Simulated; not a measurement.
Start from Mg$_{2}$Sn (space group Fm-3m, No. 225; a = 6.818 Å; relaxed with 0.1 eV smearing).

Method: PBE (PAW; 420 eV plane waves; no SOC).

Before the change:

- Pressure: 0.0 GPa
- Band gap: zero

It is then changed as follows: every lattice vector is shortened by 1.50 %, atoms relaxed at fixed cell.

### Question
What does the calculation give for the energy relative to the base after the change?

### Answer
The energy increases by 7.1 meV/atom.

### Question
What does the calculation give for the pressure after the change?

### Answer
The pressure goes from zero to 2.0 GPa.

### Question
What does the calculation give for the band gap after the change?

### Answer
The band gap remains zero.

The cells carry an imposed strain or load. Stability against distortions was not tested.
